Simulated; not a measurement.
## What uniaxial strain ε_xx = +0.48 % does to GeSe

Consider GeSe in the GeS type structure (space group Pnma, No. 62; a = 10.962 Å, b = 3.876 Å, c = 4.431 Å; layered, stacked along the Cartesian x axis). Axes: x, y, z lie along a, b, c of the conventional cell.

Perturbation: uniaxial strain ε_xx = +0.48 %, all other strain components held at zero; the atoms relax in the strained cell.

Computed with Kohn–Sham DFT with the PBE-D3(BJ) functional, run with PAW and 420 eV plane waves, scalar-relativistic without spin-orbit coupling, earlier PAW set. Settings: 3×9×8 k-points, 0.05 eV Fermi–Dirac smearing.

```csv
quantity,base,changed,shift
space group,Pnma (No. 62),Pnma (No. 62),–
shortest interatomic distance,2.584 Å,2.586 Å,+0.002 Å
energy relative to the base (free energy F),0 meV/atom,+0.2 meV/atom,+0.2 meV/atom
"pressure (mean of the normal stresses, compression positive)",0.1 kbar,-2.7 kbar,-2.72 kbar
band gap,0.73 eV,0.71 eV,-0.02 eV
gap character,"indirect, Γ–Z (67 % along) → a point on Γ–Z close to Γ","indirect, Γ–Z (67 % along) → a point on Γ–Z close to Γ",–
width of the top valence band,1.54 eV,1.54 eV,+0.005 eV
electron mass,"0.081 mₑ along a, 1.2 mₑ along b, 1.5 mₑ along c (off the special points)","0.083 mₑ along x, 1.2 mₑ along y, 1.5 mₑ along z (off the special points)",–
"stress (xx, yy, zz, yz, xz, xy; compression positive)",–,"(-0.43, -0.18, -0.20, 0.00, 0.00, 0.00) GPa",–
```

Masses are band curvatures over ±0.01 Å⁻¹ around the edge. No phonon test of stability was made. The program warned that a D3 coordination switch lies within reach, so dispersion energies are less smooth here.
